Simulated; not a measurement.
## By hand: formation energy of GaN (Pnma) from the elements

Consider the formation energy of GaN (Pnma) from the elements. Reaction: Ga (Cmce) + 1/2 N2 (gas) → GaN (Pnma). The sign is products less reactants. The value is per atom of the solid.

GaN (Pnma), 8 atoms in the cell; this is a structure built by hand that this text hasn't matched to a measured one. Conventional cell: a = 6.066 Å, b = 3.295 Å, c = 5.408 Å, α = β = γ = 90.00°.

Method: PAW, neutral cells at 0 K with nuclei at rest, on structures from PBE. The program runs with its default PAW set. Other levels take these structures. The lattices are those relaxed with PBE, so at other levels the solids can be strained. A dispersion term (D3(BJ), or D4 for r2SCAN) was computed beside these levels and is taken off wherever the name lacks it.

Total energies of the cells in eV, at zero smearing width. They compare only within one column; the weights balance every element.

| cell | atoms | weight | r2SCAN |
|---|---|---|---|
| GaN (Pnma) | 8 | +1 | -16704.18125 |
| Ga (Cmce) | 4 | −1 | -15161.02595 |
| N2 (gas) | 2 | −2 | -769.61785 |

r2SCAN: (-16704.18125) − (-15161.02595) − 2 × (-769.61785) = -3.920 eV; dividing by 8 atoms gives -0.49 eV/atom.

What follows from the r2SCAN value: A formula unit of GaN has 2 atoms, so it forms with -0.4899 × 2 = -0.980 eV, or -94.6 kJ/mol at 96.485 kJ/mol per eV.
